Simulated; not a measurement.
How the lattice constant a of CsCl-type PdAl (model structure) moves with the method

No measured value is used here.

```json
[
 {"level (code)": "LDA", "value (Å)": "3.017"},
 {"level (code)": "PBE", "value (Å)": "3.077"},
 {"level (code)": "PBEsol", "value (Å)": "3.043"},
 {"level (code)": "r²SCAN", "value (Å)": "[?]"}
]
```

Complete the blanks.


- r²SCAN, value (Å): 3.052

The crystal itself was run without spin with r²SCAN; a magnetic state was not tried in these runs. The program's density-functional and Hartree–Fock values are scalar-relativistic unless marked +SOC, with PAW data made under PBE.

A model structure was made by putting elements into a prototype or built by hand; it is no filed structure, need not be a known phase, and can be a saddle point held by its symmetry.
